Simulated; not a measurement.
Start of a relaxation of SrTiO3/BaTiO3 cubic perovskite (001) superlattice Ba3Sr5Ti8O24 on BaTiO3, with like interfaces (BaTiO3 held in this type, which need not be the stable form; untilted and non-polar, as the cell's symmetry holds it, where a distortion can lie lower):

```xyz
40
Lattice="4.0193 0.0000 0.0000 0.0000 4.0193 0.0000 0.0000 0.0000 31.3087" Properties=species:S:1:pos:R:3 pbc="T T T"
Sr     0.0000     0.0000     0.0000
O      2.0096     2.0096     0.0000
Ti     2.0096     2.0096     1.9251
O      2.0096     0.0000     1.9251
O      0.0000     2.0096     1.9251
Sr     0.0000     0.0000     3.8502
O      2.0096     2.0096     3.8502
Ti     2.0096     2.0096     5.7752
O      2.0096     0.0000     5.7752
O      0.0000     2.0096     5.7752
Sr     0.0000     0.0000     7.7003
O      2.0096     2.0096     7.7003
Ti     2.0096     2.0096     9.6254
O      2.0096     0.0000     9.6254
O      0.0000     2.0096     9.6254
Sr     0.0000     0.0000    11.5505
O      2.0096     2.0096    11.5505
Ti     2.0096     2.0096    13.4756
O      2.0096     0.0000    13.4756
O      0.0000     2.0096    13.4756
Sr     0.0000     0.0000    15.4006
O      2.0096     2.0096    15.4006
Ti     2.0096     2.0096    17.3257
O      2.0096     0.0000    17.3257
O      0.0000     2.0096    17.3257
Ba     0.0000     0.0000    19.3354
O      2.0096     2.0096    19.3354
Ti     2.0096     2.0096    21.3450
O      2.0096     0.0000    21.3450
O      0.0000     2.0096    21.3450
Ba     0.0000     0.0000    23.3547
O      2.0096     2.0096    23.3547
Ti     2.0096     2.0096    25.3643
O      2.0096     0.0000    25.3643
O      0.0000     2.0096    25.3643
Ba     0.0000     0.0000    27.3740
O      2.0096     2.0096    27.3740
Ti     2.0096     2.0096    29.3836
O      2.0096     0.0000    29.3836
O      0.0000     2.0096    29.3836
```

Calculation: PBE (plane waves to 420 eV, PAW). Spin–orbit coupling is left out; the runs are not spin-polarised. Its k-point mesh 6×6×1, Fermi–Dirac width 0.01 eV.

Held fixed: cell quantities a, b, angles; free forces relaxed under 0.02 eV/Å.

### Question
What does it relax into, and how much energy is released?

### Answer
The energy falls by 0.043 eV, and the end has space group P4/mmm, which the start had and the run cannot lower.

```xyz
40
Lattice="4.0193 0.0000 0.0000 0.0000 4.0193 0.0000 0.0000 0.0000 31.4905" Properties=species:S:1:pos:R:3 pbc="T T T"
Sr     0.0000     0.0000    -0.0302
O      2.0096     2.0096    -0.0316
Ti     2.0096     2.0096     1.9142
O      2.0096     0.0000     1.9147
O      0.0000     2.0096     1.9147
Sr     0.0000     0.0000     3.8563
O      2.0096     2.0096     3.8570
Ti     2.0096     2.0096     5.8012
O      2.0096     0.0000     5.8012
O      0.0000     2.0096     5.8012
Sr     0.0000     0.0000     7.7450
O      2.0096     2.0096     7.7450
Ti     2.0096     2.0096     9.6888
O      2.0096     0.0000     9.6889
O      0.0000     2.0096     9.6889
Sr     0.0000     0.0000    11.6337
O      2.0096     2.0096    11.6331
Ti     2.0096     2.0096    13.5758
O      2.0096     0.0000    13.5753
O      0.0000     2.0096    13.5753
Sr     0.0000     0.0000    15.5202
O      2.0096     2.0096    15.5216
Ti     2.0096     2.0096    17.4577
O      2.0096     0.0000    17.4311
O      0.0000     2.0096    17.4311
Ba     0.0000     0.0000    19.4686
O      2.0096     2.0096    19.4741
Ti     2.0096     2.0096    21.4798
O      2.0096     0.0000    21.4788
O      0.0000     2.0096    21.4788
Ba     0.0000     0.0000    23.4903
O      2.0096     2.0096    23.4903
Ti     2.0096     2.0096    25.5008
O      2.0096     0.0000    25.5017
O      0.0000     2.0096    25.5017
Ba     0.0000     0.0000    27.5120
O      2.0096     2.0096    27.5064
Ti     2.0096     2.0096    29.5229
O      2.0096     0.0000    29.5494
O      0.0000     2.0096    29.5494
```
